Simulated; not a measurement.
The parent structure is K3Sb (space group P6_3/mmc, No. 194).

```yaml
crystal:
  lattice:
    - [6.01479, 0.00000, 0.00000]
    - [-3.00740, 5.20897, 0.00000]
    - [0.00000, 0.00000, 10.67683]
  atoms:
    - { symbol: Sb, position: [0.33333, 0.66667, 0.25000] }
    - { symbol: Sb, position: [0.66667, 0.33333, 0.75000] }
    - { symbol: K, position: [0.00000, 0.00000, 0.25000] }
    - { symbol: K, position: [0.00000, 0.00000, 0.75000] }
    - { symbol: K, position: [0.33333, 0.66667, 0.58169] }
    - { symbol: K, position: [0.66667, 0.33333, 0.08169] }
    - { symbol: K, position: [0.33333, 0.66667, 0.91831] }
    - { symbol: K, position: [0.66667, 0.33333, 0.41831] }
```

Cartesian axes are those of the cell as printed.

Calculations: PBEsol, spin-orbit coupling left out.

Modification: every lattice vector is shortened by 2.25 %, atoms relaxed at fixed cell.

Question: Predict the stress tensor and what it implies for the stiffness.

Answer: Stress of the strained cell less that of the base (GPa, compression positive):
```
   1.06    0.00    0.00
   0.00    1.06    0.00
   0.00    0.00    0.95
```

Then B = −ΔP/(ΔV/V₀) with ΔV/V₀ = -0.0660 gives secant stiffness values (nonlinear terms included at this strain): B (at held cell shape, above the free-shape value) ≈ 15 GPa.

As a check, the harmonic strain energy −½ V₀ Δσ:ε is 9.0 meV/atom; the computed energy rise is 8.3 meV/atom.

Whether these cells are dynamically stable was not tested.
